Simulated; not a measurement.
Consider a 16-atom cell of (Ga,Zn)(P,S) started in the zinc blende structure, site fractions Ga 0.750, Zn 0.250, P 0.750, S 0.250, short-range order -0.11 among the nearest mixed sites (0 is random, a negative value favours unlike neighbours), space group P1 at the end. Its start:

```yaml
crystal:
  lattice:
    - [-0.00052, 5.49475, 5.49479]
    - [5.49642, -0.00157, 5.49585]
    - [5.49482, 5.49420, 0.00002]
  atoms:
    - { symbol: Ga, position: [0.99568, 0.00470, 0.99839] }
    - { symbol: Ga, position: [0.98954, 0.01241, 0.50129] }
    - { symbol: Ga, position: [0.99396, 0.49742, 0.00843] }
    - { symbol: Ga, position: [0.99990, 0.49343, 0.49890] }
    - { symbol: Ga, position: [0.50649, 0.00118, 0.99334] }
    - { symbol: Zn, position: [0.49979, 0.00726, 0.49784] }
    - { symbol: Ga, position: [0.50402, 0.49557, 0.00347] }
    - { symbol: Zn, position: [0.50800, 0.49249, 0.49573] }
    - { symbol: P, position: [0.12478, 0.12512, 0.12495] }
    - { symbol: P, position: [0.12776, 0.12429, 0.62381] }
    - { symbol: P, position: [0.12535, 0.62484, 0.12499] }
    - { symbol: S, position: [0.12291, 0.62442, 0.62554] }
    - { symbol: P, position: [0.62363, 0.12536, 0.12693] }
    - { symbol: P, position: [0.62459, 0.12506, 0.62348] }
    - { symbol: P, position: [0.62498, 0.62372, 0.12595] }
    - { symbol: S, position: [0.62863, 0.62273, 0.62695] }
```

The mixing enthalpy is taken against the end members in the zinc blende type, relaxed in the same cell and mesh.

Levels used, each named beside its values: PBE (plane waves to 420 eV, PAW); HSE06 (plane waves to 420 eV, PAW). Geometries and values that name no level are of the first. Scalar-relativistic, without spin–orbit coupling; PBE gaps are too small against experiment. Its k-point mesh 4×4×4, Fermi–Dirac width 0.01 eV. HSE06 ran on meshes of its own (3×3×3); its edges and gaps are taken over the mesh and over extra points off it, mostly where PBE has its edges.

```
end member  weight  volume per atom (Å³)  PBE gap (eV)
----------  ------  --------------------  ------------
GaP          0.750                 20.88          1.57
ZnS          0.250                 20.19          2.01
```

Predict the alloy's volume, bond lengths, mixing enthalpy and gap.

The volume per atom is 20.84 Å³ and the Ga–P bonds (within 1.22 times the sum of covalent radii) is 2.372 Å on average, from 2.320 to 2.412 (19). The Ga–S bonds (within 1.22 times the sum of covalent radii) is 2.438 Å on average, from 2.388 to 2.486 (5) and the P–Zn bonds (within 1.22 times the sum of covalent radii) is 2.339 Å on average, from 2.319 to 2.359 (5). The S–Zn bonds (within 1.22 times the sum of covalent radii) is 2.456 Å on average, from 2.435 to 2.490 (3) and the mixing enthalpy per site of the first mixed sublattice comes out as 104 meV. The departure of the mean lattice parameter from Vegard's line comes out as +0.2 % and the PBE gap over the mesh and listed points off it comes out as 0.66 eV. The HSE06 gap (3×3×3 mesh) is 1.48 eV.
